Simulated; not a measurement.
zinc blende ZnSe, (110) cell, strained to Si (held in plane at the lattice of Si): strain -4.56 and -4.63 % in plane, +3.84 % along the normal after relaxing.

```xyz
4
Lattice="3.8690 0.0000 0.0000 0.0000 5.4673 0.0000 0.0000 0.0000 4.2092" Properties=species:S:1:pos:R:3 pbc="T T T"
Zn     0.0000    -0.0451     0.0000
Se     1.9345     1.4119     0.0000
Zn     1.9345     2.6886     2.1046
Se     0.0000     4.1456     2.1046
```

Methods: PBE (plane waves to 420 eV, PAW); HSE06 (plane waves to 420 eV, PAW). Geometries and values that name no level are of the first. No spin–orbit coupling; PBE gaps are too small against experiment. Its k-point mesh 8×6×8, Fermi–Dirac width 0.01 eV. HSE06 ran on meshes of its own (5×4×5); its edges and gaps are taken over the mesh and over extra points off it, mostly where PBE has its edges.

All levels ran on one geometry.

```csv
level,mesh,gap (eV),valence edge over the mean potential (eV),conduction edge (eV)
PBE,8×6×8,1.09,2.05,3.15
HSE06,5×4×5,?,?,?
```

### Question
Complete the blanks.

### Answer

- HSE06, gap (eV): 2.19
- HSE06, valence edge over the mean potential (eV): 1.42
- HSE06, conduction edge (eV): 3.61
